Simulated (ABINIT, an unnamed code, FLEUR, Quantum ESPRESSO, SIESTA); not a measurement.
Tc (P-1, 2 atoms in the cell) computed with different codes at matched settings

Self-consistent single point.

```yaml
crystal:
  lattice:
    - [2.73658, 0.00000, 0.00000]
    - [-1.36829, 2.36995, 0.00000]
    - [0.00000, 0.00000, 4.39490]
  atoms:
    - { symbol: Tc, position: [0.33168, 0.66549, 0.25249] }
    - { symbol: Tc, position: [0.66832, 0.33451, 0.74751] }
```

All programs got the same cell, k-point mesh and kind of occupations (in the unnamed code's words: kpoints.mp_grid.grid = 10 10 6; scf.occupations.method = fermi_dirac; scf.occupations.width = 0.1 eV); potentials, basis and cutoffs are each program's usual ones.

```
code                                                                                                                                model  pressure (GPa)  largest force (eV/Å)  k-points           cutoff
----------------  -----------------------------------------------------------------------------------------------------------------------  --------------  --------------------  --------  ---------------
unnamed                                                                                                            PBE, default PAW files            4.37                 0.035       304           500 eV
FLEUR                                                                        PBE, all-electron FLAPW (FLEUR), scalar-relativistic valence               –                 0.044       304  Kmax 4.2 1/bohr
Quantum ESPRESSO                                                                        PBE, SSSP 1.1.2 efficiency (PBE) pseudopotentials            4.30                 0.035       304            60 Ry
ABINIT                                                           PBE, norm-conserving pseudopotentials (PseudoDojo nc-sr-05 PBE standard)            4.59                 0.037       304            84 Ry
SIESTA            GGA PBE, numerical atomic orbitals DZP, PseudoDojo PBE standard norm-conserving potentials (rewritten from UPF to PSML)            7.14                 0.102       338      grid 300 Ry
```

A dash marks a value that a program does not give, or that is left out as unsure.

The spread over the programs that give each value: pressure within 2.84 GPa; largest force within 0.067 eV/Å.

The starting cell comes from a database of computed structures (which also holds hypothetical and non-ambient phases and stackings), without a prior relaxation at this level. Its atoms were displaced at random from the sites of space group no. 194. On the unnamed code's run: Spin polarisation is off. In the base run, with a pressure of about 4 GPa the cell is away from its equilibrium volume at this level.

Why do the programs differ, and what cannot be compared?

Differences of this kind can come from the potentials, where these differ, and from what each basis and cutoff leave unconverged. The zero of total energies and Fermi levels follows the potentials and each program's conventions, so they are not compared here. SIESTA uses small atom-centred bases, whose incompleteness enters pressures, forces and empty levels differently from a plane-wave cutoff. FLEUR treats all electrons, but the usual bases taken here (sphere radii, linearisation, local orbitals, empty states) were not tested for convergence, so the values are no reference for the others. The unnamed code's pressure is given at a fixed set of plane waves, as the other plane-wave codes print theirs. The programs reduce the same mesh by symmetry to different extents, which changes the work and not the result. In the pressure, SIESTA (by 2.77) lies more than 1 GPa from the median of the plane-wave programs.

Left out of this page: Elk (not drawn, or without a comparable value).

The unnamed code is an electronic-structure program.

Keys are those of the unnamed code.
